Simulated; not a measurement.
# TlBiS2 under a change: uniaxial strain ε_zz = +1.80 %

Start from TlBiS2 (space group R-3m, No. 166; a = 4.157 Å, c = 22.334 Å (hexagonal axes)). Axes: x lies along a and z along c of the hexagonal cell.

Modification: the cell is stretched by 1.80 % along z with no lateral relaxation; the atoms relax in the strained cell.

Calculations: PBE (PAW; 420 eV plane waves; no SOC). Settings: 9×9×9 k-points, 0.05 eV Fermi–Dirac smearing.

Volume per atom: 28.36 Å³ (base 27.86 Å³)
Space group: R-3m (No. 166) (base R-3m (No. 166))
Shortest interatomic distance: 2.873 Å (base 2.866 Å)
Energy relative to the base (free energy F): +1.6 meV/atom
Pressure (mean of the normal stresses, compression positive): -0.64 GPa (base 0.00 GPa)
Band gap: 0.62 eV (base 0.50 eV)
Gap character: direct at Γ (base direct at Γ)
Width of the top valence band: 1.59 eV (base 1.72 eV)
Electron mass: 0.26 mₑ along z, 0.16 mₑ across (at Γ) (base 0.21 mₑ along c, 0.15 mₑ across (at Γ))
Valence-band top at Γ (three highest levels, from the VBM): 0.00, -1.32, -1.32 eV (base 0.00, -1.44, -1.44 eV)
Largest internal atomic displacement: 0.017 Å
Stress (xx, yy, zz, yz, xz, xy; compression positive): (-0.46, -0.46, -0.99, 0.00, 0.00, 0.00) GPa

With Bi and Tl present, leaving out spin-orbit coupling can change the band edges. Effective masses come from finite differences of ±0.01 Å⁻¹. Whether these cells are dynamically stable was not tested.
